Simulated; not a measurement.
## Report: zincblende ZnS (F-43m), uniaxial stress along [110]

Cell and atoms are relaxed with PBEsol to each stress (compression positive); bands and masses by PBEsol with spin-orbit coupling, rigid bands (plane waves, PAW). Strains are changes of length against the unloaded cell.

ZnS is modelled in the cubic space group F-43m (No. 216), the zinc blende structure, Pearson symbol cF8. Cell: a = 5.356 Å, b = 5.356 Å, c = 5.356 Å, α = 90.00°, β = 90.00°, γ = 90.00°. Zn on 4a is surrounded by 4 S at 2.319 Å (tetrahedral). S on 4d has 4 Zn at 2.319 Å (tetrahedral). (Neighbours: up to the widest gap in distance over summed covalent radii, below 1.35, at either atom; cation-cation and far metal-metal contacts left out.)
(The calculation used a cell of 2 atoms; values per cell refer to that cell.)

| stress (GPa) | strain [110] (%) | strain [1−10] (%) | strain [00−1] (%) | gap (eV) | mean mₑ* |
|---|---|---|---|---|---|
| -2.00 | 2.17 | 0.06 | -1.36 | 1.978 | 0.177 |
| -1.00 | 1.07 | 0.02 | -0.65 | 2.023 | 0.178 |
| 0 | 0 | 0 | 0 | 2.067 | 0.179 |
| 1.00 | -1.03 | -0.01 | 0.63 | 2.050 | 0.180 |
| 2.00 | -2.03 | -0.01 | 1.23 | 2.022 | 0.181 |

[110] is the direction of the load. Masses are conductivity masses at 300 K in electron masses, harmonic means over x, y and z.

From the two loads next to zero, find the Young modulus and the ratio of transverse to axial strain, taking [1−10].

Between -1.00 and 1.00 GPa the strain along [110] changes by -2.10 % and that along [1−10] by -0.03 %. The modulus is 2.00/0.0210 = 95 GPa and the ratio of the strains 0.01, which makes the Poisson ratio, its negative, -0.01 (PBEsol, atoms relaxed).

How fast does the gap move on either side of zero load?

Under tension, (2.023 − 2.067) eV over -1.00 GPa = 44 meV/GPa, or about -4.1 eV per unit strain; under compression, (2.022 − 2.067) eV over 2.00 GPa = -23 meV/GPa, or about 2.2 eV per unit strain. The two slopes part by 67 meV/GPa; gaps are resolved to about 0.01 eV, which allows 15 meV/GPa, so they differ, even in sign: the gap has a turning point near zero load.

Masses are those of dilute carriers in rigid bands with one relaxation time, without polarons. Third decimals of gaps are kept for the arithmetic. Every relaxation keeps the zincblende phase (space group Imm2 under this load), so a transition, a distortion that breaks the symmetry or fracture can't show.
